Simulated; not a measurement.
# GaAs: response to strain

The parent structure is GaAs in the zinc blende structure (space group F-43m, No. 216).

```xyz
2
Lattice="0.0000 2.8297 2.8297 2.8297 0.0000 2.8297 2.8297 2.8297 0.0000" Properties=species:S:1:pos:R:3 pbc="T T T"
As     4.2446     4.2446     4.2446
Ga     0.0000     0.0000     0.0000
```

Cartesian axes are those of the cell as printed.

Strains are applied to the cell and any free atomic positions relax; under biaxial strain the out-of-plane vector relaxes too.

Level of theory: PBEsol, no spin-orbit coupling, earlier PAW set.

Candidates:
(a) isotropic strain −4.65 %
(b) isotropic strain −1.13 %
(c) biaxial strain −0.80 %, plane normal [111], relaxed out of plane

Before the change:

```
Property    Value
--------  -------
Band gap  0.42 eV
```

### Question
Order them by band gap, highest first.

### Answer
(a) isotropic strain −4.65 % (1.05 eV), (b) isotropic strain −1.13 % (0.68 eV), (c) biaxial strain −0.80 %, plane normal [111], relaxed out of plane (0.48 eV)

No phonon test of stability was made.
